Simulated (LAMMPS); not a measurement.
Quenches at 1e+13 K/s across the composition of Cu (fcc) with a share x of Cu sites Ni; each row starts from its own melt temperature.

All values are model results, not measurements: classical MD, pair style eam, the elements' _smf7.eam files (smf7), run in LAMMPS.

```
x                     density                state
----  -----------------------  -------------------
0.1   8.51 g/cm³ (one sample)  partly crystallised
0.25  8.44 g/cm³ (one sample)         crystallised
0.5   8.35 g/cm³ (one sample)                glass
0.75  8.57 g/cm³ (one sample)         crystallised
0.9   8.56 g/cm³ (one sample)         crystallised
```

Caution (rows 0.1; 0.25; 0.75; 0.9): the cell keeps the atom count and shape of the starting crystal, which eases freezing.

"Crystallised" doesn't mean a well-ordered crystal here. The first minimum of g(r) is 0.33 at x = 0.25 and 0.30 at x = 0.9, close to the glass (0.34), against 0.08 at x = 0.75: the first two samples stay strongly disordered, which keeps their densities low. The sample at x = 0.75 was still ordering while its density was averaged.
